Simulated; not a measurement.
## metastable alpha Ga2O3: the defect F interstitial

All values below come from PBE, PAW (plane waves to 420 eV). The supercell holds 120 host sites (2×2×1 repeats of a cell of 30 atoms), with a 2×2×2 Γ-centred k-point sampling for the final energies. Site at the start: void with 2O nearest, no. 1. Finite-size correction: monopole term and site-potential alignment. Dielectric constants: PBE linear response of the host. Host gap at this level: 2.40 eV. These values are not converged in cell size to better than tenths of an eV. PBE underestimates the host's gap, which shifts levels and can delocalise carriers. Spin–orbit coupling is left out. Each state is the lowest found from its start.

In at least one state atoms left their starting sites on relaxation (a large move, or an atom on the emptied site), so the name describes the start.

The name describes the start; the neighbours show where the atoms ended.

Charges with a result: +1, 0, −1. Others weren't obtained, and one of them could lie lower, also by skipping a charge.

```json
[
 {"charge": "+1", "moment (μB)": "not spin-polarised", "point group": "C1", "largest move off a lattice site (Å)": "1.77", "neighbours of the last F atom of the defect at the end (Å)": "Ga 1.93, Ga 2.02, O 2.19", "image correction with alignment (eV)": "0.17"},
 {"charge": "0", "moment (μB)": "1.0", "point group": "C1", "largest move off a lattice site (Å)": "0.55", "neighbours of the last F atom of the defect at the end (Å)": "Ga 1.84, O 1.96, O 2.36, O 2.36, O 2.37, O 2.39, Ga 2.42", "image correction with alignment (eV)": "0.00"},
 {"charge": "−1", "moment (μB)": "not spin-polarised", "point group": "C3i", "largest move off a lattice site (Å)": "0.21", "neighbours of the last F atom of the defect at the end (Å)": "Ga 1.91, Ga 1.91", "image correction with alignment (eV)": "0.04"}
]
```

Point groups are those of the whole cell at tolerances of 0.03 and 0.1 Å ("near" where only the looser one holds); none is given for unsettled states.

No other site or start that was run ended lower by more than 0.1 eV.

Transition levels above the valence-band maximum: ε(+1/0) = 2.11 eV; ε(0/−1) = 0.81 eV. On the lower envelope of the bound states, inside the gap: (+1/−1) at 1.46 eV; the others aren't thermodynamic.

Flagged in the runs: a doubtful potential alignment, a host whose relaxation on this sampling wasn't shown to rest.
